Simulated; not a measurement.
Consider ZrS₂ in the CdI2 type structure (space group P-3m1, No. 164; layered, stacked along the Cartesian z axis).

```
ZrS2
1.0
    3.63482     0.00000     0.00000
   -1.81741     3.14785     0.00000
    0.00000     0.00000     5.71960
Zr S
1 2
Cartesian
  0.00000   0.00000   0.00000
  0.00000   2.09857   1.46044
  1.81741   1.04928   4.25916
```

Cartesian axes are those of the cell as printed.

The values are results of Kohn–Sham DFT with the PBE-D3(BJ) functional, run with PAW and 420 eV plane waves, no spin-orbit coupling, not measurements.

Modification: an isotropic linear strain of +2.50 %, atoms relaxed at fixed cell.

Problem. Predict the stress tensor and what it implies for the stiffness.

Solution. Stress of the strained cell less that of the base (GPa, compression positive):
```
  -3.76    0.00    0.00
   0.00   -3.76    0.00
   0.00    0.00   -1.09
```

Then B = −ΔP/(ΔV/V₀) with ΔV/V₀ = 0.0769 gives secant stiffness values (nonlinear terms included at this strain): B (at held cell shape, above the free-shape value) ≈ 37 GPa.

As a check, the harmonic strain energy −½ V₀ Δσ:ε is 15 meV/atom; the computed energy rise is 16 meV/atom.

No phonon test of stability was made.
